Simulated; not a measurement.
Terminations of the (100) surface of silicon, measured from the surface '1 pair of surface atoms bonded, H on every dangling bond'. Atoms come from or go to: B: alpha boron, Br: ½ Br2(g), C: graphite, Cl: ½ Cl2(g), F: ½ F2(g), Ge: germanium, H: ½ H2(g), N: ½ N2(g), Si: silicon. ΔE is the energy of forming the row's surface from that one (negative: more stable at these reservoirs); the vacuum level's shift is aligned on the shared bottom. No zero-point or thermal terms. These are constructed structures in small cells; real faces may alloy, dewet or reconstruct in larger ones, and not all known structures of the face are among them. Slabs built from 20 silicon atoms in a 2x1 cell, Fermi-Dirac smearing of 0.025 eV. Bottom of the slabs: built like the top, H on every dangling bond, free. Relaxed from the named starts with such symmetry as they have, on meshes of like density; energies extrapolated to zero smearing; spin only where a row says so; no spin-orbit coupling, no U. Brackets mark spin-polarised runs, whose order is one that fits the cell. Where a second, spin-polarised start was run, the lower counts. A dash marks a value that is undefined for that row (no clear gap, or no work function of a gapped slab) or was not read reliably on its mesh.

Calculation: PBE (plane waves to 420 eV, PAW).

| surface | atoms added per 1x1 | ΔE per 1x1 (eV) | shift of the vacuum level (eV) | work function (eV) |
|---|---|---|---|---|
| unpaired: 0 pairs of surface atoms bonded, no caps (1 Si–Si bonds formed; ended metallic, not in the gapped ground state with buckled pairs) | -1 H | 1.05 | 0.09 | 4.54 |
| 1 pair of surface atoms bonded, NH2 on every dangling bond | +1 H, +1 N | -1.03 | -0.94 | – |
| 1 pair of surface atoms bonded, Br on every dangling bond | +1 Br, -1 H | -1.14 | 0.78 | – |
| 1 pair of surface atoms bonded, Ge on all surface atoms, no caps | +1 Ge, -1 H, -1 Si | 0.75 | 0.16 | – |
| 1 pair of surface atoms bonded, Cl on every dangling bond | +1 Cl, -1 H | -1.54 | 1.06 | – |
| 1 pair of surface atoms bonded, Ge on one of 2 surface atoms, no caps | +0.5 Ge, -1 H, -0.5 Si | … | 0.24 | – |
| 1 pair of surface atoms bonded, Ge on one of 2 atoms under the surface, no caps | +0.5 Ge, -1 H, -0.5 Si | … | 0.38 | – |
| 1 pair of surface atoms bonded, B on one of 2 atoms under the surface, Cl on every dangling bond (like top atoms buckled by 0.5 Å) [spin start, no net moment] | +0.5 B, +1 Cl, -1 H, -0.5 Si | -0.89 | 1.50 | 6.25 |
| 1 pair of surface atoms bonded, C on one of 2 atoms under the surface, H on every dangling bond (like top atoms buckled by 0.7 Å) | +0.5 C, -0.5 Si | 0.88 | 0.04 | – |
| 1 pair of surface atoms bonded, Ge on one of 2 atoms under the surface, Cl on every dangling bond | +1 Cl, +0.5 Ge, -1 H, -0.5 Si | -1.52 | 1.02 | – |
| 1 pair of surface atoms bonded, F on every dangling bond | +1 F, -1 H | -3.58 | 1.65 | – |
| 1 pair of surface atoms bonded, Ge on one of 2 atoms of the third shell, no caps | +0.5 Ge, -1 H, -0.5 Si | 0.97 | 0.35 | – |

Question: Fill in the missing entries.

Answer: 
- 1 pair of surface atoms bonded, Ge on one of 2 surface atoms, no caps, ΔE per 1x1 (eV): 0.84
- 1 pair of surface atoms bonded, Ge on one of 2 atoms under the surface, no caps, ΔE per 1x1 (eV): 1.00
